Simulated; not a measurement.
For cubic perovskite TlCdF₃, r²SCAN+SOC (PAW) gives:

```
Quantity                          Result
------------------------------  --------
equilibrium lattice constant a   4.407 Å
bulk modulus                    69.9 GPa
band gap at the measured cell    4.10 eV
```

What does PBE0 (plane waves, PAW) give for the same quantities?


- lattice constant a: 4.445 Å (increases by 0.9 %)
- bulk modulus: 62.2 GPa (falls by 11 %)
- band gap at the measured cell: 6.14 eV (increases by 2.04 eV)

Changes are worked out from the printed values.

Unless a cell is named, each level is at its own relaxed cell (r²SCAN+SOC 17.12, PBE0 17.56 Å³/atom).

Levels without +SOC leave out spin–orbit coupling, which shifts energies and cells of such heavy elements.

Levels without +SOC have no spin–orbit coupling; where heavier elements are present it shifts gaps, mostly down, and can invert bands. Density-functional gaps are differences of (generalised) Kohn–Sham levels.

Caveats: the relaxation could not lower the start's symmetry, so the cell can be a saddle point above a distorted one (r²SCAN+SOC, PBE0). The program's density-functional and Hartree–Fock values are scalar-relativistic unless marked +SOC, with PAW data made under PBE.
